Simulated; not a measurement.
Partial pair distribution functions of a relaxed model of amorphous Ge24N32, broadened by 0.06 Å; density 4.95 g/cm³. Computed with PBE, scalar-relativistic without spin-orbit coupling (plane waves to 420 eV, PAW).

Preparation: random packing, a CHGNet melt and quench, and a DFT relaxation. N atoms were pushed apart under 1.9 Å during the dynamics, to hinder bonds among them. The hot cell started wider than the set density and was brought back towards it in steps. It is the lowest in DFT energy of 2 quenches. It is a model cell: composition and starting density were chosen by hand, and all elements were melted together. No dispersion term was used. Its density started from a set value of 4.56 and ended at 4.95 g/cm³. The quench (nominally 69 K/ps over its main leg) was far faster than any real one, so the model tends to hold more defects than a real film. Values belong to this one cell and scatter from quench to quench. The volume was free in the relaxation, at fixed shape. Stress components on the final sampling reach 5.0 GPa. On a 2×2×2 Γ-centred mesh force components of up to 0.25 eV/Å stay, since the relaxation ran on the zone centre alone.

| r (Å) | g Ge-N | g N-N | g Ge-Ge |
|---|---|---|---|
| 1.15 | 0.00 | 0.00 | 0.00 |
| 1.25 | 0.00 | 0.12 | 0.00 |
| 1.35 | 0.00 | 0.53 | 0.00 |
| 1.45 | 0.00 | 0.45 | 0.00 |
| 1.55 | 0.00 | 0.07 | 0.00 |
| 1.65 | 0.08 | 0.00 | 0.00 |
| 1.75 | 2.29 | 0.00 | 0.00 |
| 1.85 | 8.19 | 0.00 | 0.00 |
| 1.95 | 6.51 | 0.00 | 0.00 |
| 2.05 | 2.00 | 0.00 | 0.00 |
| 2.15 | 0.74 | 0.00 | 0.00 |
| 2.25 | 0.23 | 0.00 | 0.00 |
| 2.35 | 0.03 | 0.00 | 0.00 |
| 2.45 | 0.06 | 0.06 | 0.00 |
| 2.55 | 0.12 | 0.58 | 0.11 |
| 2.65 | 0.13 | 0.96 | 0.73 |
| 2.75 | 0.21 | 1.15 | 0.56 |
| 2.85 | 0.32 | 2.14 | 0.77 |
| 2.95 | 0.46 | 2.32 | 1.70 |
| 3.05 | 0.48 | 2.97 | 2.30 |
| 3.15 | 0.32 | 3.25 | 2.99 |
| 3.25 | 0.45 | 2.36 | 2.53 |
| 3.35 | 0.79 | 1.40 | 2.36 |
| 3.45 | 1.14 | 1.02 | 1.94 |
| 3.55 | 0.97 | 0.92 | 1.57 |
| 3.65 | 0.99 | 0.58 | 0.81 |
| 3.75 | 1.26 | 0.47 | 0.39 |
| 3.85 | 1.28 | 0.54 | 0.54 |
| 3.95 | 1.03 | 0.71 | 0.53 |
| 4.05 | 1.18 | 0.56 | 0.51 |
| 4.15 | 1.30 | 0.41 | 0.65 |
| 4.25 | 1.36 | 0.46 | 0.77 |
| 4.35 | 1.51 | 0.66 | 1.02 |
| 4.45 | 1.56 | 0.29 | 1.13 |

Within 2.34 Å each Ge has 4.00 N neighbours on average.
